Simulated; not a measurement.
Element substitutions in HgTe

The reference is HgTe in the zinc blende structure (space group F-43m, No. 216).

```
HgTe
1.0
    0.00000     3.32533     3.32533
    3.32533     0.00000     3.32533
    3.32533     3.32533     0.00000
Te Hg
1 1
Direct
  0.75000   0.75000   0.75000
  0.00000   0.00000   0.00000
```

Each row replaces one element on all its sites; cell and atoms are relaxed.

The values are results of an electronic-structure code, PBE, PAW, cutoff 420 eV, without spin-orbit coupling, not measurements.

```csv
change,shortest interatomic distance,density
base,2.880 Å,7.41 g/cm³
Hg → Au,2.717 Å,8.72 g/cm³
Te → H,2.175 Å,10.56 g/cm³
Hg → Pd,2.619 Å,7.03 g/cm³
Te → Sb,?,?
```

Problem. Complete the table.

Solution. 
- Te → Sb, shortest interatomic distance: 2.833 Å
- Te → Sb, density: 7.65 g/cm³

No phonon test of stability was made. As relaxed here, AuTe, HgH, PdTe and HgSb are hypothetical phases, not in the database extracts checked. The final runs are not spin-polarised. An odd electron count without spin: AuTe, HgH and HgSb.
